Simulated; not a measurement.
# A computed series for Cu: alloy series

Consider Cu (space group P6_3/mmc, No. 194; a cell from a computed database, its experimental status unchecked).

```yaml
crystal:
  lattice:
    - [2.51501, 0.00000, 0.00000]
    - [-1.25750, 2.17806, 0.00000]
    - [0.00000, 0.00000, 8.26266]
  atoms:
    - { symbol: Cu, position: [0.00000, 0.00000, 0.00000] }
    - { symbol: Cu, position: [0.00000, 0.00000, 0.50000] }
    - { symbol: Cu, position: [0.33333, 0.66667, 0.25000] }
    - { symbol: Cu, position: [0.66667, 0.33333, 0.75000] }
```

The other end (x = 1) is Ni (space group P6_3/mmc, No. 194; ferromagnetic; a model cell): 10.40 Å³/atom, gap zero; this end may not be an ambient phase.

Ni replaces a fraction x of Cu; each row is one arrangement (x, atoms in the cell, starting space group or random), fully relaxed.

Level of theory: PBEsol (plane waves to 420 eV, PAW, spin-orbit coupling left out).

Notes on the quantities. mixing energy: to 0.01 eV only: unlike meshes or grids.

```
change                        shortest interatomic distance     density  mixing energy
----------------------------  -----------------------------  ----------  -------------
base                                                2.515 Å  9.33 g/cm³              –
x(Ni) = 0.25, 8 atoms, Pmmn                         2.479 Å  9.38 g/cm³  +0.01 eV/atom
x(Ni) = 0.5, 8 atoms, Pmm2                          2.452 Å  9.40 g/cm³  +0.02 eV/atom
x(Ni) = 0.625, 8 atoms, P3m1                        2.441 Å  9.39 g/cm³  +0.01 eV/atom
```

Other magnetic orders, which the real material may have, were not ruled out. These are small ordered cells, not random alloys; other orderings at the same x differ. Stability against distortions was not tested. Starting moments died away, wholly or in part, for x(Ni) = 0.25, 8 atoms, Pmmn; another magnetic solution may exist. Spin-polarised in the final run: Ni, CuNi and Cu3Ni5; the other runs are not. This is not the structure that Cu has at room temperature and ambient pressure. This is not the structure that Ni has at room temperature and ambient pressure.

The program is a quantum-chemistry and plane-wave code.
